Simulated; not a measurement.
Take Ga$_{2}$O$_{3}$ (space group C2/m, No. 12) as the base.

```
Ga2O3
1.0
    6.22762    -1.54173     0.00000
    6.22762     1.54173     0.00000
   -1.39233     0.00000     5.71032
Ga O
4 6
Direct
  0.08991   0.08991   0.79470
  0.91009   0.91009   0.20530
  0.65850   0.65850   0.31416
  0.34150   0.34150   0.68584
  0.16349   0.16349   0.10919
  0.83651   0.83651   0.89081
  0.17371   0.17371   0.56436
  0.82629   0.82629   0.43564
  0.49603   0.49603   0.25671
  0.50397   0.50397   0.74329
```

Cartesian axes are those of the cell as printed.

Method: PBE (PAW; 420 eV plane waves; no SOC).

Perturbation: tensor shear ε_yz = +0.80 % (engineering shear γ = 0.0160), atoms relaxed at fixed cell.

Predict the stress tensor and what it implies for the stiffness.

Stress of the strained cell less that of the base (GPa, compression positive):
```
   0.05   -0.25    0.01
  -0.25    0.05   -0.69
   0.01   -0.69    0.03
```

Then −Δσ/γ with γ = 2ε = 0.0160 gives relaxed-ion elastic constants: C44 ≈ 43 GPa.

No phonon test of stability was made.
